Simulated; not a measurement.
Data:

Host crystal: monoclinic HfO2, with a band gap (PBE, scalar-relativistic without spin-orbit coupling).

End structure of Br on the 1x1 (100) surface of monoclinic HfO2 (cut with top plane 2 O), one in a 1x1 cell, started at the site 'bridge O-O (span 5.2 Å)':

```xyz
25
Lattice="5.2120 0.0000 0.0000 0.0000 5.3525 0.0000 0.0000 0.0000 28.5000" Properties=species:S:1:pos:R:3 pbc="T T T"
O      0.9709     4.6213     9.5845
O      1.6351     1.9450     9.5845
Hf     0.3801     0.8579    10.6268
Hf     2.2259     3.5341    10.6268
O      3.8514     4.8211    11.3841
O      3.9666     2.1448    11.3841
O      1.2676     2.3508    12.0762
O      1.3384     5.0271    12.0762
Hf     2.8852     0.9369    12.8417
Hf     4.9328     3.6131    12.8417
O      3.4765     2.6859    13.8904
O      4.3415     0.0097    13.8904
O      0.8686     3.6073    14.6110
O      1.7436     0.9228    14.6036
Hf     0.2556     0.0118    15.6549
Hf     2.3307     2.6735    15.6582
O      3.8672     3.9566    16.4571
O      3.9424     1.2720    16.4945
O      1.2337     1.4636    17.0607
O      1.3303     4.1498    17.1083
Hf     2.9049     0.0539    17.8355
Hf     4.8709     2.7972    18.0009
O      3.4418     1.7166    18.9414
O      4.1586     4.3905    18.9499
Br     1.4299     2.5065    20.1272
```

Set-up: 25 atoms, 9.3 Å thick at the start under the adsorbate (thin: gaps and levels are the slab's own); mesh 4x4x1; 0.01 eV smearing; dipole correction on; 12 atoms held, the rest relaxed; no symmetry held; spin-polarised, ending with about 1.0 μB a cell; orders that need a larger cell were not tried, no spin-orbit, no U, no dispersion correction. At the end it is bonded to Hf. In PBE it is, or lies within 0.03 eV of, the lowest of the starts that converged.

A negative adsorption energy means that the adsorbate is more stable on the surface than in its reference.

Problem. Predict the change of the step from the bottom to the top vacuum level, against the clean slab from PBE.

Solution. -0.006 eV

Problem. What is the computed gap of the slab on its k-mesh (PBE)?

Solution. 0.80 eV

Problem. Give the adsorption energy against ½ Br2(g) at the level PBE.

Solution. 0.042 eV

Problem. Estimate the highest filled level below the top vacuum level that PBE returns for this input.

Solution. 7.18 eV
